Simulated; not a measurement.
# H on the 1x1 (0001) surface of hcp Ti, one in a 1x1 cell, started at the site 'hollow Ti-Ti-Ti'

The numbers are results of PBE (plane waves to 420 eV, PAW), not measurements.

Set-up: 5 atoms, 6.8 Å thick at the start under the adsorbate (thin: gaps and levels are the slab's own); mesh 12x12x1; 0.1 eV smearing; dipole correction on; 2 atoms held, the rest relaxed; held to the start's symmetry, so lower structures may exist; no spin, no spin-orbit, no U, no dispersion correction. At the end it is bonded to 3 Ti. In PBE it is, or lies within 0.03 eV of, the lowest of the starts that converged.

The adsorption energy against ½ H2(g) is -1.13 eV. The work function of the top face is 4.41 eV and the change of the work function is 0.015 eV. The change of the step from the bottom to the top vacuum level, against the clean slab is 0.043 eV and the energy released by relaxation is 0.013 eV. The height of the binding atom over the mean of the host atoms within 0.3 Å of the top one comes out as 1.016 Å and the distance from the binding atom to the nearest Ti in each of the top three layers comes out as 1.98 Å (three such Ti), 3.65 Å and 5.92 Å, from the top layer down. The largest move of a host atom is 0.06 Å and the cost is about 30 core-seconds (a rough figure).

A negative adsorption energy means that the adsorbate is more stable on the surface than in its reference.
